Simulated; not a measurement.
## What uniaxial strain ε_zz = +3.00 % does to MgTe

The reference is MgTe in the zinc blende structure (space group F-43m, No. 216; a = 6.509 Å). Axes: x, y, z lie along the cube axes.

Now apply this change: uniaxial strain ε_zz = +3.00 %, all other strain components held at zero; the atoms relax in the strained cell.

Level of theory: PBE/PAW, without spin-orbit coupling. Γ-centred 9×9×9 mesh, Fermi–Dirac width 0.05 eV.

```csv
quantity,base,changed,shift
space group,F-43m (No. 216),I-4m2 (No. 119),–
energy relative to the base (free energy F),0 meV/atom,+4.3 meV/atom,+4.3 meV/atom
"pressure (mean of the normal stresses, compression positive)",-0.01 GPa,-0.96 GPa,-0.95 GPa
band gap,2.33 eV,2.17 eV,-0.16 eV
gap character,direct at Γ,direct at Γ,–
electron mass,0.17 mₑ (at Γ),0.17 mₑ (at Γ),–
"valence-band top at Γ (three highest levels, from the VBM)","0.00, 0.00, 0.00 eV","0.00, 0.00, -0.08 eV",–
"valley order (the lowest conduction-band minima on the path, energy above the VBM, named in the base's zone)",Γ 2.33 eV; X along ⟨100⟩ 2.88 eV; L along ⟨111⟩ 3.17 eV,Γ 2.17 eV; X along [010] 2.87 eV; X along [001] 2.94 eV; L along [111] 3.06 eV,–
"stress (xx, yy, zz, yz, xz, xy; compression positive)",–,"(-0.79, -0.79, -1.30, 0.00, 0.00, 0.00) GPa",–
```

Final structure:

```
CELL_PARAMETERS angstrom
      0.00000     3.25469     3.35233
      3.25469     0.00000     3.35233
      3.25469     3.25469     0.00000
ATOMIC_POSITIONS crystal
  Mg 0.00000 0.00000 0.00000
  Te 0.25000 0.25000 0.25000
```

With Te present, leaving out spin-orbit coupling can change the band edges. Effective masses come from finite differences of ±0.01 Å⁻¹. No phonon test of stability was made. k-point labels follow each cell's own Brillouin zone.
